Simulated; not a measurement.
A structure of In-slab on WSe2 (a run towards one local minimum of the spacing) (WSe2 trigonal-prismatic (1H); the planes next to the gap being Se below and In above; layers strained to one cell) off equilibrium:

```yaml
crystal:
  lattice:
    - [5.69061, 0.00000, 0.00000]
    - [-2.84531, 4.92822, 0.00000]
    - [0.00000, 0.00000, 32.40100]
  atoms:
    - { symbol: Se, position: [0.33333, 0.00000, 0.27777] }
    - { symbol: Se, position: [0.66667, 0.66667, 0.27777] }
    - { symbol: Se, position: [0.00000, 0.33333, 0.27777] }
    - { symbol: W, position: [0.33333, 0.33333, 0.32962] }
    - { symbol: W, position: [0.66667, 0.00000, 0.32962] }
    - { symbol: W, position: [0.00000, 0.66667, 0.32962] }
    - { symbol: Se, position: [0.33333, 0.00000, 0.38147] }
    - { symbol: Se, position: [0.66667, 0.66667, 0.38147] }
    - { symbol: Se, position: [0.00000, 0.33333, 0.38147] }
    - { symbol: In, position: [0.00000, 0.00000, 0.47097] }
    - { symbol: In, position: [0.33333, 0.66667, 0.47097] }
    - { symbol: In, position: [0.66667, 0.33333, 0.47097] }
    - { symbol: In, position: [0.66667, 0.66667, 0.55472] }
    - { symbol: In, position: [0.00000, 0.33333, 0.55472] }
    - { symbol: In, position: [0.33333, 0.00000, 0.55472] }
    - { symbol: In, position: [0.66667, 0.00000, 0.63847] }
    - { symbol: In, position: [0.00000, 0.66667, 0.63847] }
    - { symbol: In, position: [0.33333, 0.33333, 0.63847] }
    - { symbol: In, position: [0.00000, 0.00000, 0.72222] }
    - { symbol: In, position: [0.33333, 0.66667, 0.72222] }
    - { symbol: In, position: [0.66667, 0.33333, 0.72222] }
```

All values below come from PBE+D3(BJ) (plane waves to 420 eV, PAW). Scalar-relativistic, without spin–orbit coupling. Its k-point mesh 9×9×1, Fermi–Dirac width 0.05 eV. A dipole correction is on.

Question: What forces act on the atoms (eV/Å, in the order given)?

Answer: 
```csv
atom,Fx,Fy,Fz
Se1,0.000,0.000,-0.105
Se2,0.000,0.000,-0.105
Se3,0.000,0.000,-0.105
W4,0.000,0.000,-0.119
W5,0.000,0.000,-0.119
W6,0.000,0.000,-0.119
Se7,0.000,0.000,0.137
Se8,0.000,0.000,0.137
Se9,0.000,0.000,0.137
In10,0.000,0.000,0.060
In11,0.000,0.000,0.060
In12,0.000,0.000,0.060
In13,0.000,0.000,0.081
In14,0.000,0.000,0.081
In15,0.000,0.000,0.081
In16,0.000,0.000,-0.077
In17,0.000,0.000,-0.077
In18,0.000,0.000,-0.077
In19,0.000,0.000,0.022
In20,0.000,0.000,0.022
In21,0.000,0.000,0.022
```
